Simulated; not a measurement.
**RuAl: energy against volume**

RuAl (CsCl type, Pm-3m, 13.565 Å³/atom and stress up to 0.01 GPa in the relaxed cell, cube axes along x, y and z) under an equal strain ε along all three axes. PBE in a plane-wave DFT program (PAW, default set), 420 eV, 19×19×19 Γ-centred mesh, Fermi-Dirac smearing 0.10 eV; ions are relaxed, or left where forces stay under 0.02 eV/Å, within the symmetry of each cell.

Here V stands for volume and E for E less E0.

```
volume (Å³/atom)  E less E0 (meV/atom)  pressure (GPa)
----------------  --------------------  --------------
12.3805                              ?               ?
12.7674                          32.08           14.04
12.9638                          17.53           10.16
13.1622                           7.48            6.53
13.3627                           1.71            3.15
13.5651                           0.00            0.00
13.7696                           2.16           -2.93
13.9762                           7.99           -5.66
14.1848                          17.31           -8.20
14.3954                          29.93          -10.55
```

Taking the third-order Birch-Murnaghan form, a cubic in V^(-2/3) for E over the 9 complete rows: With u = V^(-2/3) - 0.176, the rows have u = 0.007062, 0.005208, 0.003383, 0.001584, -0.000187, -0.001932, -0.003652, -0.005345, -0.007014. Least squares gives E = -0.003 + 86.76·u + 625940·u² + 723617·u³. Residuals (row less fit): -0.001, 0.001, -0.002, 0.002, -0.003, -0.001, -0.003, 0.005, -0.003; standard error 0.003 (degrees of freedom: 5). Its minimum lies at u = -0.000069, so V0 = (0.175931)^(-3/2) = 13.55. There d²E/du² = 1252000 and d³E/du³ = 4342000, so B0 = (4/9) × 13.55^(-7/3) × 1252000 × 0.160218 = 204 GPa (the last factor turns the table's units into GPa), and B0' = 4 + (2/3) × 0.175931 × (4342000)/1252000 = 4.4. B0' rests on the cubic coefficient alone and has a standard error well below 0.1 from these residuals.

Problem. Estimate the missing E (V = 12.3805); what did the run itself give?

Solution. u = 0.010856, so E = -0.003 + 86.76 × 0.010856 + 625940 × 0.010856² + 723617 × 0.010856³ = 75.633 meV/atom. The calculation gives 75.61 meV/atom, 0.023 meV/atom below the prediction (0.0 % of the range of E in the table). The row lies outside the fitted rows, so this is an extrapolation. The scatter of the fitted rows lies at the last printed digit.

In a metal these values are sensitive to mesh and smearing; energies are taken to zero smearing, stresses follow the free energy. The runs aren't spin-polarised. Other structures, which can take over under pressure, weren't tried. The same form fitted to the pressure column gives B0' = 4.4; series where the two differ by over 0.4 aren't shown. Rows are the converged runs of the series near zero and its far end, less any whose ions stayed unrelaxed beside relaxed ones; series whose fitted rows scatter by over a few per cent of the range, as at a crossing or softening among them, aren't shown in this form.
